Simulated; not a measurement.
Base system: BN in the wurtzite structure (space group P6_3mc, No. 186; a = 2.5232 Å, c = 4.1751 Å).

Level of theory: Kohn–Sham DFT with the LDA functional, run with PAW and 420 eV plane waves, without spin-orbit coupling.

Base values:

| Item | Value |
|---|---|
| Pressure | 0.00 GPa |
| Smallest direct gap | 8.29 eV |

Now apply this change: an isotropic linear strain of +0.60 %, atoms relaxed at fixed cell.

Question: Estimate the effect on the pressure, smallest direct gap and mean deformation potential ΔEg/Δln V of the fundamental (indirect, Γ to K) gap.

Answer: The pressure (mean of the normal stresses, compression positive) goes from zero to -6.98 GPa; the smallest direct gap shrinks by 0.084 eV to 8.20 eV; the fundamental gap (indirect, Γ to K) instead grows from 4.93 to 4.97 eV, so its mean deformation potential ΔEg/Δln V comes out as +2.2 eV.

Whether these cells are dynamically stable was not tested.
